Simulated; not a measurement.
FeTeAs, pressure series

Consider FeTeAs (space group P2_1/c, No. 14; a = 6.142 Å, b = 6.036 Å, c = 6.185 Å, α = 90.00°, β = 114.59°, γ = 90.00°; non-magnetic; a cell from a computed database, its experimental status unchecked).

Cell and atoms are relaxed at each pressure.

All numbers come from PBEsol (PAW; 420 eV plane waves; no SOC), earlier PAW set.

```
pressure (GPa)  volume per atom (Å³/atom)
--------------  -------------------------
0                                  17.373
0.9                                17.254
2.1                                17.103
4.5                                16.821
9                                       ?
15                                 15.829
```

Q: Fit the third-order Birch–Murnaghan form P(V) = (3B₀/2)[(V₀/V)^(7/3) − (V₀/V)^(5/3)]·[1 + (3/4)(B₀′ − 4)((V₀/V)^(2/3) − 1)] (squares taken in P) to the rows shown and predict the withheld row.

A: Least squares on the printed values gives V₀ = 17.373 Å³/atom, B₀ = 129 GPa, B₀′ = 4.8; this predicts 16.355 Å³/atom, and the run gives 16.355 Å³/atom, in agreement.

Load acts through the strain it causes; cell and atoms are relaxed under it. Whether these cells are dynamically stable was not tested. Competing high-pressure phases were not computed. Seeded moments were not kept for the base. The final runs are not spin-polarised.
